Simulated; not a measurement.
Consider HfS2 in the CdI2 type structure (space group P-3m1, No. 164; a = 3.547 Å, c = 5.577 Å; layered, stacked along the Cartesian z axis).

Structures relaxed with PBEsol-D3(BJ) (plane waves to 420 eV, PAW, no spin-orbit coupling).

Base:

Simulated powder pattern, Cu Kα1, λ = 1.54056 Å (kinematic, ideal powder, no thermal factors, no anomalous dispersion; the 8 strongest lines at most, above 2 %, up to 2θ = 90°):

```tsv
2θ (°)	I/Imax (%)	hkl
15.88	80	(001)
29.04	41	(100)
33.27	100	(011)
43.81	58	(102)
51.48	24	(110)
54.22	22	(111)
57.94	19	(103)
62.68	17	(201)
```

After one change:

Simulated powder pattern, Cu Kα1, λ = 1.54056 Å (kinematic, ideal powder, no thermal factors, no anomalous dispersion; the 8 strongest lines at most, above 2 %, up to 2θ = 90°):

```json
[
 {"2θ (°)": "15.96", "I/Imax (%)": "68"},
 {"2θ (°)": "28.85", "I/Imax (%)": "27"},
 {"2θ (°)": "33.14", "I/Imax (%)": "100"},
 {"2θ (°)": "43.80", "I/Imax (%)": "58"},
 {"2θ (°)": "51.12", "I/Imax (%)": "27"},
 {"2θ (°)": "53.90", "I/Imax (%)": "18"},
 {"2θ (°)": "58.06", "I/Imax (%)": "16"},
 {"2θ (°)": "62.29", "I/Imax (%)": "16"}
]
```

Task: Which change produced these results?
A) x(Zr) = 0.5, 12 atoms, P-1
B) x(Zr) = 0.333, 9 atoms, P-31m
C) x(Zr) = 0.333, 9 atoms, R-3
D) x(Zr) = 0.75, 12 atoms, P2/m

Result: D, x(Zr) = 0.75, 12 atoms, P2/m. Its volume per atom is 20.42 Å³ against 20.26 Å³, and its space group is P2/m (No. 10).

These are small ordered cells, not random alloys; other orderings at the same x differ. No phonon test of stability was made.

The program is an electronic-structure code.
